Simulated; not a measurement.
Functionals compared on H on the 1x1 (10-10) surface of wurtzite AlN (cut with top plane Al + N), one in a 2x1 cell, started at the site 'top N', in the program (plane waves, PAW). The structure was relaxed with PBE; the other rows are single points on it, each with its references at the same level. Cutoff 420 eV (500 eV for r2SCAN). The points keep PBE's geometry, so the relaxation of a polaron and the settling of charge on one site are left out.

Host crystal: wurtzite AlN, with a band gap (PBE, scalar-relativistic without spin-orbit coupling).

Set-up: 33 atoms, 8.9 Å thick at the start under the adsorbate (thin: gaps and levels are the slab's own); mesh 3x4x1; 0.01 eV smearing; dipole correction on; 16 atoms held, the rest relaxed; start symmetry kept, larger cells not searched; spin-polarised, ending with about 1.0 μB a cell; orders that need a larger cell were not tried, no spin-orbit, no U, no dispersion correction. It is one chosen start, not shown to be the lowest state of the adsorbate. These notes are the PBE run's. r2SCAN: The program's check for a lower electronic state was not made. Adsorption energies are against ½ H2(g). A negative adsorption energy means that the adsorbate is more stable on the surface than in its reference.

```
functional  adsorption energy (eV)  magnetic moment of the cell (μB)
----------  ----------------------  --------------------------------
PBE                          -0.23                              1.00
RPBE                         -0.17                              1.00
r2SCAN                         [?]                              1.00
```

### Question
What belongs in the gaps?

### Answer

- r2SCAN, adsorption energy (eV): -0.30

The program is a quantum-chemistry and plane-wave code.
